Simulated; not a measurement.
# Ir: point defects

Base system: an 8-atom supercell of Ir in the fcc (Cu type) structure (space group Fm-3m, No. 225; a = 3.844 Å) at its relaxed geometry.

One neutral defect a cell, atoms relaxed at fixed cell.

Computed with an electronic-structure code, r2SCAN, PAW, cutoff 500 eV, no spin-orbit coupling.

```tsv
case	pressure	largest displacement of a host atom from its site in the perfect cell
perfect supercell	0.3 GPa	–
H interstitial (started 1.92 Å from the nearest host atom)	8.9 GPa	0.03 Å
Os on a Ir site, symmetric start	-0.7 GPa	0.00 Å
H interstitial (started 1.63 Å from the nearest host atom), symmetric start	8.9 GPa	0.03 Å
Ir vacancy, symmetric start	-13.9 GPa	0.00 Å
```

The cell is small, so the values are those of an ordered compound at a high defect concentration; dilute-limit values will differ. Defects with a symmetric start kept the site's symmetry and may sit on a saddle; the others started slightly shaken. The final runs are not spin-polarised.
